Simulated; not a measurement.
The boundary is one mirror-built cell; no search for the lowest one was made.

System: mirror twin boundary on (112) in Os (P6_3/mmc), in-plane lattice of the filed cell; relaxed on a coarser mesh with the in-plane cell held.

The resistance of the junction is A R = A (h/e²)[1/T − 1/(2N₁) − 1/(2N₂)] a spin, with T the transmission and N₁, N₂ the leads' channels in a cell of area A; the spins conduct in parallel.

Values are means of three energies within 0.05 eV of the Fermi level, on a potential converged at a Fermi-Dirac width of 0.05 eV. Resistances leave out the leads' Sharvin resistance. Spin-orbit coupling is left out.

Q: Predict the specific resistance of the junction and the share of channels that pass from PBE.

A: AR = 0.54 × 10⁻¹⁵ Ω m²; 57 % of the channels of the narrower lead pass.
